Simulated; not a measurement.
All values below come from PBE (plane waves to 420 eV, PAW).

Plane-averaged electrostatic potential energy along the normal, in eV from the Fermi level, for a constructed model of the (100) surface of fcc Ni, ferromagnetic, from a spin-polarised start, a pseudomorphic layer of Cr in the host's stacking (bottom of the slab: a bare face, its two planes held):

```json
[
 {"z (Å)": "3.66", "V (eV)": "4.91"},
 {"z (Å)": "3.94", "V (eV)": "4.91"},
 {"z (Å)": "4.22", "V (eV)": "4.91"},
 {"z (Å)": "4.50", "V (eV)": "4.91"},
 {"z (Å)": "4.78", "V (eV)": "4.90"},
 {"z (Å)": "5.06", "V (eV)": "4.89"},
 {"z (Å)": "5.34", "V (eV)": "4.87"},
 {"z (Å)": "5.62", "V (eV)": "4.83"},
 {"z (Å)": "5.91", "V (eV)": "4.74"},
 {"z (Å)": "6.19", "V (eV)": "4.56"},
 {"z (Å)": "6.47", "V (eV)": "4.20"},
 {"z (Å)": "6.75", "V (eV)": "3.45"},
 {"z (Å)": "7.03", "V (eV)": "1.92"},
 {"z (Å)": "7.31", "V (eV)": "-2.22"},
 {"z (Å)": "7.59", "V (eV)": "-9.97"},
 {"z (Å)": "7.88", "V (eV)": "-16.18"},
 {"z (Å)": "8.16", "V (eV)": "-16.83"},
 {"z (Å)": "8.44", "V (eV)": "-11.72"},
 {"z (Å)": "8.72", "V (eV)": "-4.68"},
 {"z (Å)": "9.00", "V (eV)": "-2.74"},
 {"z (Å)": "9.28", "V (eV)": "-8.53"},
 {"z (Å)": "9.56", "V (eV)": "-15.26"},
 {"z (Å)": "9.84", "V (eV)": "-17.40"},
 {"z (Å)": "10.12", "V (eV)": "-13.66"},
 {"z (Å)": "10.41", "V (eV)": "-6.49"},
 {"z (Å)": "10.69", "V (eV)": "-2.38"},
 {"z (Å)": "10.97", "V (eV)": "-6.46"},
 {"z (Å)": "11.25", "V (eV)": "-13.62"},
 {"z (Å)": "11.53", "V (eV)": "-17.39"},
 {"z (Å)": "11.81", "V (eV)": "-15.27"},
 {"z (Å)": "12.09", "V (eV)": "-8.57"},
 {"z (Å)": "12.38", "V (eV)": "-2.83"},
 {"z (Å)": "12.66", "V (eV)": "-4.78"},
 {"z (Å)": "12.94", "V (eV)": "-11.84"},
 {"z (Å)": "13.22", "V (eV)": "-16.94"},
 {"z (Å)": "13.50", "V (eV)": "-16.41"},
 {"z (Å)": "13.78", "V (eV)": "-10.58"},
 {"z (Å)": "14.06", "V (eV)": "-3.90"},
 {"z (Å)": "14.34", "V (eV)": "-3.66"},
 {"z (Å)": "14.62", "V (eV)": "-10.16"},
 {"z (Å)": "14.91", "V (eV)": "-16.16"},
 {"z (Å)": "15.19", "V (eV)": "-16.97"},
 {"z (Å)": "15.47", "V (eV)": "-12.05"},
 {"z (Å)": "15.75", "V (eV)": "-4.86"},
 {"z (Å)": "16.03", "V (eV)": "-2.09"},
 {"z (Å)": "16.31", "V (eV)": "-7.07"},
 {"z (Å)": "16.59", "V (eV)": "-14.20"},
 {"z (Å)": "16.88", "V (eV)": "-17.48"},
 {"z (Å)": "17.16", "V (eV)": "-14.85"},
 {"z (Å)": "17.44", "V (eV)": "-8.26"},
 {"z (Å)": "17.72", "V (eV)": "-3.89"},
 {"z (Å)": "18.00", "V (eV)": "-7.34"},
 {"z (Å)": "18.28", "V (eV)": "-12.57"},
 {"z (Å)": "18.56", "V (eV)": "-15.12"},
 {"z (Å)": "18.84", "V (eV)": "-14.42"},
 {"z (Å)": "19.12", "V (eV)": "-10.33"},
 {"z (Å)": "19.41", "V (eV)": "-3.88"},
 {"z (Å)": "19.69", "V (eV)": "0.74"},
 {"z (Å)": "19.97", "V (eV)": "2.76"},
 {"z (Å)": "20.25", "V (eV)": "3.86"},
 {"z (Å)": "20.53", "V (eV)": "4.44"},
 {"z (Å)": "20.81", "V (eV)": "4.75"},
 {"z (Å)": "21.09", "V (eV)": "4.91"},
 {"z (Å)": "21.38", "V (eV)": "4.99"},
 {"z (Å)": "21.66", "V (eV)": "5.03"},
 {"z (Å)": "21.94", "V (eV)": "5.05"},
 {"z (Å)": "22.22", "V (eV)": "5.06"},
 {"z (Å)": "22.50", "V (eV)": "5.07"},
 {"z (Å)": "22.78", "V (eV)": "5.07"},
 {"z (Å)": "23.06", "V (eV)": "5.07"}
]
```

Slab: 7 atoms, 10.9 Å thick at the start; k 15x15x1, smearing 0.1 eV, dipole-corrected; 2 atoms held, the rest relaxed; held to the start's symmetry, so lower structures may exist; spin-polarised, ending with about 3.6 μB a cell; the Cr moment, started at 3 μB against the nickel's, collapsed to about 0.1 μB, so a state with a large Cr moment may lie lower; orders that need a larger cell were not tried, no spin-orbit, no U. It is one candidate, not shown to be the stable structure of the face.

The vacuum level lies 5.07 eV above the Fermi level over the top face and 4.91 eV above it under the bottom face.
